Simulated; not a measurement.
**Mg2Si: response to strain**

Take Mg2Si (space group Fm-3m, No. 225; a = 6.338 Å) as the base. Axes: x, y, z lie along the cube axes.

Strains are applied to the cell and any free atomic positions relax; under biaxial strain the out-of-plane vector relaxes too; under stress the whole cell relaxes.

Method: Kohn–Sham DFT with the r2SCAN functional, run with PAW and 500 eV plane waves, scalar-relativistic without spin-orbit coupling.

Notes on the quantities. energy relative to the base: free energy F.

```csv
case,band gap,gap character,smallest direct gap,volume per atom,energy relative to the base
base,0.45 eV,"indirect, Γ → X",2.48 eV,21.22 Å³,0 meV/atom
"biaxial strain +2.41 %, plane normal [001], relaxed out of plane",0.30 eV,"indirect, Γ → M",2.15 eV,22.07 Å³,+10 meV/atom
"biaxial strain −4.44 %, plane normal [110], relaxed out of plane",?,–,–,?,?
"biaxial strain −1.08 %, plane normal [111], relaxed out of plane",0.38 eV,"indirect, Γ → F",2.42 eV,20.85 Å³,+2.2 meV/atom
isotropic strain −0.74 %,0.42 eV,"indirect, Γ → X",2.49 eV,20.75 Å³,+2.0 meV/atom
isotropic strain +3.99 %,0.56 eV,"indirect, Γ → X",1.77 eV,23.86 Å³,+49 meV/atom
isotropic strain +5.93 %,0.50 eV,"indirect, Γ → X",1.44 eV,25.22 Å³,+103 meV/atom
uniaxial strain ε_zz = +1.50 %,0.42 eV,"indirect, Γ → X",2.36 eV,21.53 Å³,+1.9 meV/atom
"uniaxial stress, 5 GPa tension along x",0.33 eV,"indirect, Γ → X",2.06 eV,21.88 Å³,+15 meV/atom
tensor shear ε_xy = +0.32 %,0.42 eV,"indirect, Γ → X",2.45 eV,21.22 Å³,+0.1 meV/atom
```

Task: What belongs in the blanks?

Result: 
- biaxial strain −4.44 %, plane normal [110], relaxed out of plane, band gap: zero
- biaxial strain −4.44 %, plane normal [110], relaxed out of plane, volume per atom: 19.75 Å³
- biaxial strain −4.44 %, plane normal [110], relaxed out of plane, energy relative to the base: +41 meV/atom

A case with no gap was solved on a k-mesh chosen for an insulator, which is coarse for it. Stability under load was not tested beyond the relaxation. All final runs are without spin polarisation. A zero or small gap of Mg2Si under biaxial strain −4.44 %, plane normal [110], relaxed out of plane can be the functional's error rather than a property of the material. k-point labels follow each cell's own Brillouin zone.
